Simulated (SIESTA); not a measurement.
# Convergence series on the (100) slab of Ag2O (cut from a parent of space group no. 224; 18 atoms in the cell)

```
Ag2O
1.0
    4.68268     0.00000     0.00000
    0.00000     4.68268     0.00000
    0.00000     0.00000    27.07350
Ag O
12 6
Direct
  0.25000   0.75000   0.25855
  0.75000   0.25000   0.25855
  0.75000   0.75000   0.34635
  0.25000   0.25000   0.34635
  0.25000   0.75000   0.43415
  0.75000   0.25000   0.43415
  0.75000   0.75000   0.52195
  0.25000   0.25000   0.52195
  0.25000   0.75000   0.60975
  0.75000   0.25000   0.60975
  0.75000   0.75000   0.69755
  0.25000   0.25000   0.69755
  0.00000   0.00000   0.39025
  0.50000   0.50000   0.30245
  0.00000   0.00000   0.56585
  0.50000   0.50000   0.47805
  0.00000   0.00000   0.74145
  0.50000   0.50000   0.65365
```

Method: GGA PBE, numerical atomic orbitals DZP, PseudoDojo PBE standard norm-conserving potentials (rewritten from UPF to PSML) (SIESTA 5.4.2).

The starting cell comes from a database of computed structures (which also holds hypothetical and non-ambient phases and stackings), without a prior relaxation at this level. The slab is cut from that crystal, and its faces are unrelaxed. Its lattice was rescaled in the plane by a random factor within 2.5 % of one. Spin polarisation is off, though cut faces can carry moments; the slab shows no gap. The two faces of this cut differ, and no dipole correction was used. Values carry the incompleteness of an atom-centred basis. In the base run, forces exceed 1 eV/Å.

Held fixed: XC.functional = GGA; XC.authors = PBE; potentials = PseudoDojo PBE standard; PAO.BasisSize = DZP; PAO.EnergyShift = 0.01 Ry; MeshCutoff = 400 Ry; OccupationFunction = FD; ElectronicTemperature = 1578.21 K; MaxSCFIterations = 150; SCF.Mixer.Method = Pulay; SCF.Mixer.Weight = 0.1; SCF.Mixer.History = 6; SCF.DM.Tolerance = 1.0E-05.

ΔF is the free energy per atom less that of the last row (17 17 1).

The series runs over kgrid.MonkhorstPack = 1 1 1; 2 2 1; 3 3 1; 4 4 1; 5 5 1; 6 6 1; 7 7 1; 8 8 1; 9 9 1; 11 11 1; 14 14 1; 17 17 1.

**Question.** From which setting on does the energy stay within 2 meV/atom of the last one?

**Answer.** From kgrid.MonkhorstPack = 3 3 1 on; the one before it is off by 25 meV/atom.

**Question.** From which setting on does the largest force stay within 0.02 eV/Å of the last one?

**Answer.** From kgrid.MonkhorstPack = 3 3 1 on; the one before it is off by 0.024 eV/Å. The value it settles on is 1.945 eV/Å at this level of theory and with the other settings as held.

| kgrid.MonkhorstPack | ΔF (meV/atom) | largest force (eV/Å) | k-points | iterations |
|---|---|---|---|---|
| 1 1 1 | 190.6 | 2.430 | 1 | 32 |
| 2 2 1 | 25.0 | 1.921 | 4 | 28 |
| 3 3 1 | 0.40 | 1.961 | 5 | 28 |
| 4 4 1 | -0.93 | 1.951 | 11 | 27 |
| 5 5 1 | 0.05 | 1.944 | 13 | 26 |
| 6 6 1 | -0.04 | 1.947 | 22 | 25 |
| 7 7 1 | -0.02 | 1.945 | 25 | 24 |
| 8 8 1 | 0.02 | 1.945 | 37 | 25 |
| 9 9 1 | -0.01 | 1.945 | 41 | 22 |
| 11 11 1 | 0.00 | 1.945 | 61 | 24 |
| 14 14 1 | 0.00 | 1.945 | 106 | 26 |
| 17 17 1 | 0.00 | 1.945 | 145 | 25 |
